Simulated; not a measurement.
**MD summary: Li$_{3}$OCl near 500 K**

System: Li3OCl (antiperovskite; a metastable compound), cell Li81Cl27O27, started from the crystal [in the run: it stayed crystalline; mean temperature 490 K (target 500 K); density 1.96 g/cm³, volume +2 % from the start crystal's].

These are PBE (plane waves, PAW) values and carry that method's errors.

- number of atoms = 135
- time step = 1.5 fs; target pressure 0 GPa
- sampled time = 1.4 ps (NVE); in preparation the cell's shape was held
- plane-wave cutoff = 420 eV
- k-points = Γ only
- Fermi-Dirac width = 0.043 eV
- spin = not polarised; no spin-orbit coupling

- mean temperature = 490 ± 1 K
- mean pressure = 0.07 ± 0.02 GPa
- volume per atom = 12.2 Å³
- density = 1.96 g/cm³
- first peak of g(Cl-Cl) = 3.93 Å, height 4.1
- first peak of g(Cl-Li) = 2.72 Å, height 4.2
- first peak of g(Cl-O) = 3.40 Å, height 8.5
- first peak of g(Li-Li) = 2.77 Å, height 3.7
- first peak of g(Li-O) = 1.95 Å, height 8.6
- first minimum of g(Li-O) = near 2.9 Å (within a stretch where g is nil)
- first peak of g(O-O) = 3.93 Å, height 5.7
- coordination of Li (bonds up to Li-O 2.90 Å) = 2.00 (2-fold 100 %)
- coordination of O (bonds up to Li-O 2.90 Å) = 6.00 (6-fold 100 %)
- Li-O-Li angle = mean 106°, spread 33°, most frequent near 88°
- O-Li-O angle = mean 167°, spread 7°, most frequent near 170°
- mean vibrational (phonon) frequency = 8.8 THz
- list of vibrational (phonon) peaks (above a quarter of the tallest; of peaks within two resolution widths the taller alone) = 4.0, 7.1, 10.4 THz (resolution 1.4 THz)

Preparation at the same level, by Langevin dynamics: warm 0.06 ps, from 1000 K down to 500 K; settle 0.35 ps at 500 K, volume free; hold 0.09 ps at 500 K. A crystal that survives a few picoseconds in a small periodic cell needn't be the stable phase at this temperature. Nuclei are classical, so zero-point motion is missing. On the run's last frame a denser k-mesh moved the forces by 0.002 eV/Å rms, the static pressure by -0.06 GPa and the free energy by -1 meV/atom, which is about how far such values are converged. Warnings of the run: stress scf threshold loose, symmetry auto disabled.

Averages come from a short run of a small periodic cell.
